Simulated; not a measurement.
Band gap of cubic perovskite BaHfO3 at several levels of theory

No measured gap is used here.

| level (code) | value (eV) | cell (Å³/atom) |
|---|---|---|
| LDA+SOC | 3.42 (indirect) | 14.51 |
| PBE | 3.67 | 14.51 |
| PBEsol | (withheld) | 14.51 |
| PBE-D3(BJ) | 3.66 | 14.64 |
| PBEsol-D3(BJ) | 3.61 | 14.14 |
| r²SCAN | 4.20 | 14.51 |
| r²SCAN-D4 | 4.21 | 14.51 |
| dielectric-dependent PBE hybrid | (withheld) | 14.51 |
| HSE06+SOC | (withheld) | 14.51 |
| PBE0 | 5.94 | 14.51 |
| PBE0+SOC | 5.87 (indirect) | 14.51 |
| Hartree–Fock | (withheld) | 14.51 |

Problem. What belongs in the gaps?

Solution. 
- PBEsol, value (eV): 3.57
- dielectric-dependent PBE hybrid, value (eV): 5.60 (indirect)
- HSE06+SOC, value (eV): 5.11 (indirect)
- Hartree–Fock, value (eV): 13.73 (indirect)

Computed values are for a static lattice. Spin–orbit coupling is included only where a level's name says +SOC; with heavier elements it mostly lowers gaps and can invert bands. The gap is indirect (R to Γ) without spin–orbit coupling too, also where a row doesn't say so. The dielectric-dependent PBE hybrid took an exact-exchange fraction of 0.214 (1/ε∞ as computed). Values are at a published cubic cell (a = 4.171 Å), with these exceptions: PBE-D3(BJ) at the level's own equilibrium cell; PBEsol-D3(BJ) at the level's own relaxed cell; r²SCAN-D4 at the level's own equilibrium cell. Cutoffs and k meshes differ between the levels. The program's density-functional and Hartree–Fock values are scalar-relativistic unless marked +SOC, with PAW data made under PBE.
